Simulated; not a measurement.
The parent structure is SrTe in the rock salt structure (space group Fm-3m, No. 225; a = 6.719 Å). Axes: x, y, z lie along the cube axes.

Level of theory: PBE (plane waves to 420 eV, PAW, spin-orbit coupling left out).

Base values:

| Property | Result |
|---|---|
| Valley order | X along ⟨100⟩ 1.78 eV; Γ 2.75 eV |
| Electron mass | 1.3 mₑ along k, 0.26 mₑ across (at X) |

It is then changed as follows: biaxial strain −1.00 %, plane normal [001], relaxed out of plane (Cartesian); in-plane vectors clamped, the third vector and the atoms free.

Problem. Predict the new ratio −ε⊥/ε∥, valley order and electron mass.

Solution. The ratio −ε⊥/ε∥ is 0.29; the valley order (the lowest conduction-band minima on the path, energy above the VBM, named in the base's zone) becomes X along [100] 1.74 eV; X along [001] 1.74 eV; Γ 2.81 eV (base: X along ⟨100⟩ 1.78 eV; Γ 2.75 eV); the electron mass remains 1.3 mₑ along k, 0.26 mₑ across (at X).

With Te present, leaving out spin-orbit coupling can change the band edges. The levels and masses belong to the bands next to the band gap. Masses are band curvatures over ±0.01 Å⁻¹ around the edge. Along k means along the line from Γ to the band edge. No phonon test of stability was made.

The program is a code for electronic structure.
